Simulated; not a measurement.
# Cr3Ru under a change: tensor shear ε_xz = +0.62 %

Take Cr3Ru in the A15 (Cr3Si type) structure (space group Pm-3n, No. 223; a = 4.572 Å; non-magnetic; a cell from a computed database, its experimental status unchecked) as the base. Axes: x, y, z lie along the cube axes.

It is then changed as follows: a pure shear with ε_xz = ε_zx = 0.0062, atoms relaxed at fixed cell.

Level of theory: PBEsol/PAW, scalar-relativistic without spin-orbit coupling. k-mesh 10×10×10 (Γ-centred); smearing 0.05 eV (Fermi–Dirac).

The volume per atom is still 11.95 Å³ and the space group goes from Pm-3n (No. 223) to Cccm (No. 66). The shortest interatomic distance is still 2.286 Å and the energy increases by 0.6 meV/atom. The pressure (mean of the normal stresses, compression positive) remains 0.0 GPa and the band gap remains zero. The stress (xx, yy, zz, yz, xz, xy; compression positive) is (0.0, 0.0, 0.0, 0.0, -1.3, 0.0) GPa (rough).

Without a gap, meshes like the base's 10×10×10 leave anisotropic stresses uncertain by several tenths of a GPa, and small strain energies with them. The change is an imposed strain. Whether these cells are dynamically stable was not tested. Starting moments died away, wholly or in part, for the base; another magnetic solution may exist. All final runs are without spin polarisation.
